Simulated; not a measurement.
The reference is CuI in the zinc blende structure (space group F-43m, No. 216; a = 6.021 Å).

The other end (x = 1) is CuCl in the zinc blende structure (space group F-43m, No. 216): 19.22 Å³/atom, gap 0.96 eV.

The values are results of DFT with r2SCAN, PAW potentials and a 500 eV plane-wave cutoff, no spin-orbit coupling, earlier PAW set, not measurements.

For the base:

| Quantity | Result |
|---|---|
| Band gap | 1.67 eV |
| Valence-band top at Γ | 0.00, 0.00, 0.00 eV |

It is then changed as follows: a fraction x = 0.5 of the I sites is given to Cl, ordered in a cell of 4 atoms (starting symmetry R3m) and fully relaxed.

Starting cell:

```xyz
4
Lattice="-2.8541 2.8541 0.0000 -2.8541 0.0000 -2.8541 -5.7082 -2.8541 2.8541" Properties=species:S:1:pos:R:3 pbc="T T T"
I     -4.2812    -1.4271     1.4271
Cl    -4.2812     1.4271    -1.4271
Cu     0.0000     0.0000     0.0000
Cu    -5.7082     0.0000     0.0000
```

Problem. How does this affect the mean first-shell distances?

Solution. The mean first-shell distances amounts to I–Cu 2.567 Å (end compound 2.607 Å), Cl–Cu 2.394 Å (end compound 2.320 Å).

Problem. What happens to the band gap?

Solution. The band gap shrinks by 0.78 eV to 0.89 eV.

Problem. How does this affect the mixing energy?

Solution. The mixing energy comes out as +42 meV/atom.

Problem. What happens to the valence-band top at Γ?

Solution. The valence-band top at Γ (three highest levels, from the VBM) goes from 0.00, 0.00, 0.00 eV to 0.00, 0.00, -0.28 eV.

Each cell is one ordered arrangement of few atoms, which overstates ordering effects compared with a random alloy. With I present, leaving out spin-orbit coupling can change the band edges. Whether these cells are dynamically stable was not tested. No Hubbard U is applied. All final runs are without spin polarisation.
